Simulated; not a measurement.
Starting geometry of a relaxation of a model of amorphous In9Ga9Zn9O36Cu, as a machine-learned potential (CHGNet) left it. It is a model cell: composition and starting density were chosen by hand, and all elements were melted together.

```
CuGa9In9Zn9O36
1.0
    9.30715     0.00000     0.00000
    0.00000     9.30715     0.00000
    0.00000     0.00000     9.30715
In Ga Zn O Cu
9 9 9 36 1
Direct
  0.14432   0.81402   0.24684
  0.66523   0.76893   0.77189
  0.39828   0.67357   0.41319
  0.51294   0.86274   0.09015
  0.12161   0.35343   0.87169
  0.70408   0.50041   0.51318
  0.14827   0.03957   0.47509
  0.11069   0.17414   0.15170
  0.04610   0.62131   0.58743
  0.26501   0.97899   0.91253
  0.39547   0.30839   0.36408
  0.36106   0.84153   0.67327
  0.81086   0.71791   0.15112
  0.83195   0.85532   0.47179
  0.27833   0.51953   0.13770
  0.38821   0.20180   0.67883
  0.96321   0.01748   0.80495
  0.94052   0.43042   0.25262
  0.75932   0.44204   0.82084
  0.78050   0.06941   0.27767
  0.38763   0.52378   0.76195
  0.52020   0.98500   0.43887
  0.59347   0.50015   0.13564
  0.48877   0.22364   0.00865
  0.69698   0.13258   0.67500
  0.07789   0.67660   0.91673
  0.77964   0.19765   0.02731
  0.74888   0.84597   0.28699
  0.77039   0.54335   0.25319
  0.97173   0.17457   0.93568
  0.49141   0.47053   0.44180
  0.25852   0.54838   0.93698
  0.99913   0.70930   0.10565
  0.02414   0.00512   0.27133
  0.45288   0.65421   0.17986
  0.27280   0.66723   0.62901
  0.77076   0.32856   0.64282
  0.80814   0.69446   0.59017
  0.59161   0.55558   0.73388
  0.67090   0.37224   0.99353
  0.00384   0.10766   0.63193
  0.53305   0.18016   0.80484
  0.03274   0.82215   0.47694
  0.97939   0.52615   0.79650
  0.26313   0.17817   0.96439
  0.20464   0.60015   0.31184
  0.09315   0.40710   0.11729
  0.26744   0.35724   0.69447
  0.43263   0.85644   0.86181
  0.09866   0.87873   0.85288
  0.77385   0.96516   0.79124
  0.68310   0.73292   0.00009
  0.53138   0.80986   0.57021
  0.32243   0.89635   0.40262
  0.29085   0.92199   0.10453
  0.41466   0.36169   0.16820
  0.61821   0.07201   0.11647
  0.21204   0.22925   0.35578
  0.95758   0.45972   0.45257
  0.73287   0.03015   0.48487
  0.87859   0.24397   0.21750
  0.28233   0.02563   0.68274
  0.47553   0.18207   0.49589
  0.96737   0.28720   0.55681
```

All values below come from PBE, scalar-relativistic without spin-orbit coupling (plane waves to 420 eV, PAW). Sampling: the zone centre alone; Fermi-Dirac width 0.02 eV; collinear spin, started from a total moment of 1 μB (at the end a net moment of 1.0 μB). The cell may change its volume and shape.

Neighbours within In-In 3.12 Å, In-Ga 2.90 Å, In-Zn 2.90 Å, In-O 2.84 Å, In-Cu 3.01 Å, Ga-Ga 2.68 Å, Ga-Zn 2.68 Å, Ga-O 2.26 Å, Ga-Cu 2.79 Å, Zn-Zn 2.68 Å, Zn-O 2.50 Å, Zn-Cu 2.79 Å, O-O 1.58 Å, O-Cu 2.38 Å, Cu-Cu 2.90 Å count as bonded. Two cations that share two anions don't count as bonded, nor two that share one unless they lie closer than In-In 3.04 Å, In-Ga 2.82 Å, In-Zn 2.82 Å, In-Cu 2.93 Å, Ga-Ga 2.61 Å, Ga-Zn 2.61 Å, Ga-Cu 2.72 Å, Zn-Zn 2.61 Å, Zn-Cu 2.72 Å, Cu-Cu 2.82 Å.

Question: What does the relaxation do?

Answer: The energy falls by 18 meV/atom in 10 steps, and the largest force component goes from 0.76 to 0.020 eV/Å. The run converged. The volume changes by +4.2 %, to 840.2 Å³ (the energy change holds a step of up to some meV/atom where a fresh plane-wave basis is taken at the new cell). Stress components of up to 0.0 GPa stay. Mean coordination at one set of cut-offs (metal atoms count anions alone where O, N, F or Cl are present): In 5.78 to 5.78, Ga 4.22 to 4.11, Zn 4.22 to 4.22, O 3.64 to 3.61, Cu 3.00 to 3.00.

Question: Which 6 atoms move most, and how (Å, apart from the cell's own change and a common shift)?

Answer: 
```
atom     dx     dy     dz
----  -----  -----  -----
O58   -0.17   0.10   0.21
In6   -0.10  -0.11   0.23
O51    0.11  -0.02  -0.24
O45    0.08  -0.15   0.17
O62    0.00  -0.03  -0.22
Ga10   0.06  -0.09   0.18
```
